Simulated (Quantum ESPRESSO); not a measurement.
**σxx against uniaxial strain in rock-salt PbSe (space group 225): C11 (Quantum ESPRESSO, PBEsol)**

```
CELL_PARAMETERS angstrom
      0.00000     3.04885     3.04885
      3.00312     0.00000     3.04885
      3.00312     3.04885     0.00000
ATOMIC_POSITIONS crystal
  Pb 0.00000 0.00000 0.00000
  Se 0.50000 0.50000 0.50000
```

Level of theory: PBEsol, GBRV 1.5 ultrasoft (PBESOL) pseudopotentials (plane waves; Quantum ESPRESSO 7.5). Settings: ecutwfc = 52 Ry; ecutrho = 260 Ry; occupations = smearing; smearing = fd; degauss = 0.000734986 Ry; potentials = {Pb: pb_pbesol_v1.uspp.F.UPF, Se: se_pbesol_v1.uspp.F.UPF}; K_POINTS = automatic 10 10 10 0 0 0; conv_thr = 1e-10 Ry; mixing_beta = 0.7. The cell above is the first row's. The rows stretch one cube axis (x) by the strain ε and hold the other two. Stress is positive in tension. In all rows fractional positions and the k mesh are held.

| ε (%) | σxx (GPa) |
|---|---|
| -1.5 | -2.31 |
| -1.0 | -1.50 |
| -0.5 | -0.74 |
| 0.0 | -0.02 |
| 0.5 | 0.65 |
| 1.0 | 1.28 |
| 1.5 | 1.87 |
| 2.0 | ? |

Question: Fit σxx against ε with a parabola, and predict the withheld value at ε = 2.0.

Answer: Least squares gives σxx = -0.022 + 1.3921·ε - 0.0881·ε². Residuals (row less fit): -0.002, 0.002, 0.000, 0.002, -0.002, -0.002, 0.002; standard error 0.002 (degrees of freedom: 4). The slope at ε = 0, 1.3921 GPa per cent, gives C11 ≈ 100 × 1.3921 = 139 GPa, for the static lattice. At the withheld row, σxx = -0.022 + 1.3921 × 2.0 - 0.0881 × 2.0² = 2.410 GPa. The calculation gives 2.42 GPa, 0.010 GPa above the prediction (0.2 % of the range of σxx in the table). The row lies outside the fitted rows, so this is an extrapolation.

Carrying the step between the two nearest rows on in a straight line would have given 2.46, off by 0.04; series whose last step already gives the withheld value aren't shown. The reference cell has the volume at which an earlier scan in this program and functional put its minimum by a fit. The runs keep the symmetry of the cell, so they don't test it for distortions. The unstrained cell stands at a pressure of 0.02 GPa, and the constants belong to that pressure. By symmetry this strain leaves no force on the atoms; the largest in the rows is 0.000 eV/Å. Spin-orbit coupling is off. Cutoffs and mesh are single choices, not tested for convergence of this quantity. Series with a scatter that would blur these digits, or in which a gap closes, are not shown. Strain series were run only where this level's volume lies within 10 % of a first guess from the measured size.
